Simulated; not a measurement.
RhTe (P6_3/mmc), the program with PBEsol, DFPT electron-phonon coupling, linearised Boltzmann equation: phonon-limited resistivity 22.8 μΩ·cm at 300 K along x (a = (4.01, 0.00, 0.00) Å; b = (-2.01, 3.47, 0.00) Å; c = (0.00, 0.00, 5.59) Å), 30.9 μΩ·cm at 400 K, current-weighted mean free path 5.1 nm, Drude plasma energy 5.47 eV.

Problem. What temperature coefficient of resistance follows, and how does it compare with 1/T?

Solution. (ρ₄₀₀ − ρ₃₀₀)/(100 K × ρ₃₀₀) = 3.55×10⁻³ K⁻¹, against 1/T = 3.33×10⁻³ K⁻¹ for a resistivity proportional to T. It lies higher because phonons are still being populated at 300 K; impurities would add a constant and lower it.

Problem. What is the classical skin depth at 1 GHz (nonmagnetic, μ₀ = 1.257×10⁻⁶ H/m)?

Solution. δ = √(ρ/(π f μ₀)) = 7600 nm.

Problem. Estimate the resistivity of a 40 nm square wire with diffuse walls from ρ ≈ ρ₀(1 + 3ℓ/4d).

Solution. 1 + 0.75 × 5.1/40 = 1.10, so ρ ≈ 25.0 μΩ·cm and a line 1 μm long has 156 Ω. The formula is the free-electron limit for d well above ℓ; grain boundaries add to it.

A metal at this level (no band gap). Only scattering by harmonic phonons is included (no impurities, grain boundaries, electron-electron scattering or thermal expansion). Spin-orbit coupling is left out. Halving the electron mesh (24x24x16) moves the resistivity by up to 9 % at 300 K, the mean free path by up to 8 %. Smearing 0.20 eV; phonons on a 4x4x3 q mesh, which this run doesn't test.

Formula and space group known from diffraction (Crystallography Open Database), not checked to be the room-temperature form: RhTe (P6_3/mmc).
